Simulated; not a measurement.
**Unnamed-code run on In₂O₃ (Ia-3, 40 atoms in the cell): self-consistent single point**

Method: revPBE, PAW files made with PBE (plane waves; the unnamed code).

This input was run:

Unnamed-code input:
```yaml
# In2O3
crystal:
  lattice:
    - [-5.126284, 5.126284, 5.126284]
    - [5.126284, -5.126284, 5.126284]
    - [5.126284, 5.126284, -5.126284]
  atoms:
    - { symbol: In, position: [0.500000, 0.500000, 0.500000] }
    - { symbol: In, position: [0.500000, 0.000000, 0.000000] }
    - { symbol: In, position: [0.000000, 0.000000, 0.500000] }
    - { symbol: In, position: [0.000000, 0.500000, 0.000000] }
    - { symbol: In, position: [0.250000, 0.716500, 0.466500] }
    - { symbol: In, position: [0.750000, 0.783500, 0.033500] }
    - { symbol: In, position: [0.466500, 0.250000, 0.716500] }
    - { symbol: In, position: [0.033500, 0.750000, 0.783500] }
    - { symbol: In, position: [0.716500, 0.466500, 0.250000] }
    - { symbol: In, position: [0.783500, 0.033500, 0.750000] }
    - { symbol: In, position: [0.750000, 0.283500, 0.533500] }
    - { symbol: In, position: [0.250000, 0.216500, 0.966500] }
    - { symbol: In, position: [0.533500, 0.750000, 0.283500] }
    - { symbol: In, position: [0.966500, 0.250000, 0.216500] }
    - { symbol: In, position: [0.283500, 0.533500, 0.750000] }
    - { symbol: In, position: [0.216500, 0.966500, 0.250000] }
    - { symbol: O, position: [0.536100, 0.773700, 0.543400] }
    - { symbol: O, position: [0.730300, 0.992700, 0.956600] }
    - { symbol: O, position: [0.769700, 0.726300, 0.262400] }
    - { symbol: O, position: [0.963900, 0.507300, 0.237600] }
    - { symbol: O, position: [0.543400, 0.536100, 0.773700] }
    - { symbol: O, position: [0.956600, 0.730300, 0.992700] }
    - { symbol: O, position: [0.262400, 0.769700, 0.726300] }
    - { symbol: O, position: [0.237600, 0.963900, 0.507300] }
    - { symbol: O, position: [0.773700, 0.543400, 0.536100] }
    - { symbol: O, position: [0.992700, 0.956600, 0.730300] }
    - { symbol: O, position: [0.726300, 0.262400, 0.769700] }
    - { symbol: O, position: [0.507300, 0.237600, 0.963900] }
    - { symbol: O, position: [0.463900, 0.226300, 0.456600] }
    - { symbol: O, position: [0.269700, 0.007300, 0.043400] }
    - { symbol: O, position: [0.230300, 0.273700, 0.737600] }
    - { symbol: O, position: [0.036100, 0.492700, 0.762400] }
    - { symbol: O, position: [0.456600, 0.463900, 0.226300] }
    - { symbol: O, position: [0.043400, 0.269700, 0.007300] }
    - { symbol: O, position: [0.737600, 0.230300, 0.273700] }
    - { symbol: O, position: [0.762400, 0.036100, 0.492700] }
    - { symbol: O, position: [0.226300, 0.456600, 0.463900] }
    - { symbol: O, position: [0.007300, 0.043400, 0.269700] }
    - { symbol: O, position: [0.273700, 0.737600, 0.230300] }
    - { symbol: O, position: [0.492700, 0.762400, 0.036100] }
basis:
  ecutwfc: 420.0
kpoints:
  mp_grid: { grid: [3, 3, 3] }
hamiltonian:
  xc: revpbe
  pseudopotentials: { paw: { folder: ./paw }, kind: paw }
scf:
  occupations: { method: fermi_dirac, width: 0.1 }
output:
  forces: true
  eigenvalues: true
  stress: true
```

Output, abridged:

```
WARN dft: RAYON_NUM_THREADS=1 ignored (pool sized by the plan → 1); use --threads N
Pseudopotentials: kind: paw
Pseudopotential: In, paw, valence charge 13
Pseudopotential: O, paw, valence charge 6
Crystal: 40 atoms, lattice volume = 538.850 Å³
Basis set: ecut = 420 eV, 10473 PW (Γ), exchange–correlation on 120×120×120 points (8 copies of the dense FFT grid, shifted against one another)
Bands: 216, of which v1, the nominal top of the filled ones, is band 176 counted from 1 (175 counted from 0)
Symmetry: 24 space group operations
Space group: Ia-3 (ITA 206), of the structure as read, at distance tolerance 8.1e-5 Å
k-points: 4 of 27
PAW frozen core: In, regenerated for the run's functional, and the local potential with it
PAW frozen core: O, regenerated for the run's functional, and the local potential with it
Initial density: superposition of atomic densities (chi_scale 0.1, normalization cell, long waves kept (reshape's long-wave potential 0.00 eV rms))
Initial wavefunctions: pseudopotential atomic-orbital guess
Eigensolver: davidson
Functional: x = revpbe(κ = 1.245, μ = 0.2195149727645171), c = pbe(β = 0.06672455060314922)
SCF iter   1: F=—  HF=-103318.062839 eV  |F-HF|=—  |Δ(HF+E_count)|=         —  Δρ=6.57e-2  dr2=1.79e1  ethr=3.10e-3  ⟨swp⟩=5.2  Hψ=3037  notcnv=0  defer=41
all-band conjugate gradients solve this SCF's bands
preconditioner: auto → Resta (q_TF=auto, 2.541 Å⁻¹)
SCF iter   2: F=—  HF=-103314.613485 eV  |F-HF|=—  |Δ(HF+E_count)|=    3.45e0  Δρ=3.35e-2  dr2=5.40e0  ethr=3.10e-3  ⟨swp⟩=2.0  Hψ=1473  notcnv=0  defer=121
SCF iter   3: F=—  HF=-103313.541749 eV  |F-HF|=—  |Δ(HF+E_count)|=    1.07e0  Δρ=5.09e-3  dr2=1.89e-1  ethr=1.54e-3  ⟨swp⟩=2.2  Hψ=1337  notcnv=0  defer=121
SCF iter   4: F=—  HF=-103313.635024 eV  |F-HF|=—  |Δ(HF+E_count)|=   9.33e-2  Δρ=1.53e-3  dr2=1.93e-2  ethr=5.36e-5  ⟨swp⟩=2.0  Hψ=1201  notcnv=0  defer=121
SCF iter   5: F=—  HF=-103313.667344 eV  |F-HF|=—  |Δ(HF+E_count)|=   3.23e-2  Δρ=3.57e-4  dr2=8.24e-4  ethr=5.48e-6  ⟨swp⟩=2.0  Hψ=1448  notcnv=0  defer=121
SCF iter   6: F=—  HF=-103313.669811 eV  |F-HF|=—  |Δ(HF+E_count)|=   2.47e-3  Δρ=1.17e-4  dr2=7.27e-5  ethr=2.34e-7  ⟨swp⟩=2.0  Hψ=1448  notcnv=0  defer=121
SCF iter   7: F=—  HF=-103313.669153 eV  |F-HF|=—  |Δ(HF+E_count)|=   6.58e-4  Δρ=2.45e-5  dr2=3.43e-6  ethr=2.07e-8  ⟨swp⟩=2.0  Hψ=1569  notcnv=0  defer=121
SCF iter   8: F=—  HF=-103313.669161 eV  |F-HF|=—  |Δ(HF+E_count)|=   7.83e-6  Δρ=9.55e-6  dr2=6.27e-7  ethr=9.76e-10  ⟨swp⟩=2.0  Hψ=1448  notcnv=0  defer=121
SCF iter   9: F=-103313.669162 eV  HF=-103313.669162 eV  |F-HF|=1.02e-7  |Δ(HF+E_count)|=   1.10e-6  Δρ=2.91e-6  dr2=7.13e-8  ethr=2.84e-11  ⟨swp⟩=9.5  Hψ=4214  notcnv=0
SCF 1 converged in 9 iterations: F = -103313.669162 eV  dr2 = 7.13e-8
SCF converged after 9 iterations
Free energy (F): -103313.669162 eV
Harris-Foulkes:  -103313.669162 eV  (|F-HF|=1.02e-7)
Internal energy: -103313.665209 eV  (E = F + TS)
E sigma→0 (E₀):  -103313.667186 eV
Entropy (-TS):   -0.003953 eV (-0.099 meV/atom)
Fermi energy:    9.138393 eV
--- Per-component energies (eV) ---
  E_band       = -86.304347
  E_kinetic    = 7569.464903
  E_local      = -23807.085514  (includes V_loc(G=0)·N_el)
  E_nonlocal   = 6514.361615
  E_hartree    = 9393.369188
  E_xc         = -3981.630602
  E_vxc        = -3587.092942  (∫ρ·V_xc dr)
  E_paw        = -71450.096677  (= ΣΔE_a)
  E_vpaw       = -5562.705886  (= ΣTr[D̂ρ^β])
  E_aug_tail   = 0.019674  (compensation charges beyond the density's cutoff)
  E_ewald      = -27552.469632
  E_core_change = 0.401836  (= ΣΔE_core)
  E_smearing   = -0.003953  (= −TS)
  E_closure    = 0.000000  (closes the sum)
  Σ components = -103313.669162   (vs F -103313.669162, Δ=0.00e0)
--- Forces (eV/Å), atoms counted from 1 ---
  atom   1  In     0.00000000    -0.00000000     0.00000000
  atom   2  In     0.00000000    -0.00000000     0.00000000
  atom   3  In     0.00000000    -0.00000000     0.00000000
  atom   4  In     0.00000000    -0.00000000     0.00000000
  atom   5  In     0.00485749     0.00000000     0.00000000
  atom   6  In    -0.00485749     0.00000000     0.00000000
   [... 29 lines left out ...]
  atom  36  O     -0.20602714     0.07400242     0.21770040
  atom  37  O     -0.21770040     0.20602714     0.07400242
  atom  38  O      0.21770040     0.20602714    -0.07400242
  atom  39  O     -0.21770040    -0.20602714    -0.07400242
  atom  40  O      0.21770040    -0.20602714     0.07400242
  max |Σ_I F_I| component: 1.67e-16 eV/Å
--- Stress (GPa, compression-positive) ---
        4.593915      -0.000000       0.000000
       -0.000000       4.593915       0.000000
       -0.000000       0.000000       4.593915
  P = ⅓ Tr σ = 4.5939 GPa (45.939 kbar)
  The stress holds the Pulay correction. Without it, at fixed plane waves, as pw.x and ABINIT print it: P = 4.3020 GPa
--- Band table (eV) ---
  k-point 0: bands = ["-9.2190", "-8.6682", "-8.6682", "-8.5841", "-8.5841", "-8.5841", "-8.5335", "-8.5335", "-8.5335", "-8.5125", "-8.5125", "-8.5125", "-8.2853", "-8.2853", "-8.2853", "-8.2757", "-8.2757", "-8.2382", "-8.2382", "-8.2382", [...]
  k-point 1: bands = ["-9.1061", "-8.8382", "-8.7180", "-8.6897", "-8.6452", "-8.6158", "-8.5255", "-8.4966", "-8.4908", "-8.4632", "-8.4480", "-8.4004", "-8.3291", "-8.3068", "-8.3009", "-8.2736", "-8.2526", "-8.2473", "-8.2147", "-8.2099", [...]
  k-point 2: bands = ["-8.9210", "-8.9156", "-8.9156", "-8.7507", "-8.5817", "-8.5817", "-8.5031", "-8.5031", "-8.5010", "-8.4455", "-8.3880", "-8.3880", "-8.3374", "-8.3374", "-8.3295", "-8.2798", "-8.2798", "-8.2440", "-8.2169", "-8.2169", [...]
  k-point 3: bands = ["-8.9990", "-8.7856", "-8.7768", "-8.7270", "-8.7105", "-8.6300", "-8.5790", "-8.5780", "-8.5510", "-8.4710", "-8.3640", "-8.3622", "-8.3269", "-8.3241", "-8.2940", "-8.2909", "-8.2591", "-8.2064", "-8.1856", "-8.1764", [...]
```

The run converged in 9 iterations.

The starting cell was generated: these elements placed on a structure prototype, without a prior relaxation; it need not be a known phase or ordering of this composition. Its lattice was rescaled by a random factor within 2.5 % of one. With a pressure of about 5 GPa the cell is away from its equilibrium volume at this level. The unnamed code's pressure includes its estimate of the finite-basis (Pulay) stress.
